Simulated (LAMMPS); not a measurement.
Impacts of Si atoms on a fresh (001) slab of C (diamond structure) at 300 K, 7° from the normal (azimuth 22°), 28 impacts at 200 eV, 25 at 300 eV, 18 at 500 eV, 12 at 750 eV and 9 at 1000 eV; slab depth and time followed grow with the energy.

Method: classical MD, pair style tersoff/zbl, file SiC.tersoff.zbl, run in LAMMPS.

| energy (eV) | vacant sites below 4 Å (per ion) |
|---|---|
| 200 | 0.0357 |
| 300 | 0.280 |
| 750 | 2.50 |
| 1000 | 4.22 |

Task: Fit a power law, ln y = a + b ln x, to these rows (x is the first column, y the second) and predict the run at x = 500.

Result: Least squares gives a = -18.009 and b = 2.845. At x = 500 the fit predicts 0.720 per ion. The run itself gave 0.9 ± 0.2, so the fit is 19 % low, within the run's error. The exponent is uncertain: the 200 eV row rests on a single vacant site in 28 impacts (0.036 ± 0.036), yet weighs as much as the others in the fit.

Caution: the (001) face starts bulk-cut, without dimer rows.

Caution: depths under zero lie above the old surface, the extra atoms can include the ion, and sites are counted after a short relaxation.

Caution: no electronic stopping, which lengthens ranges.
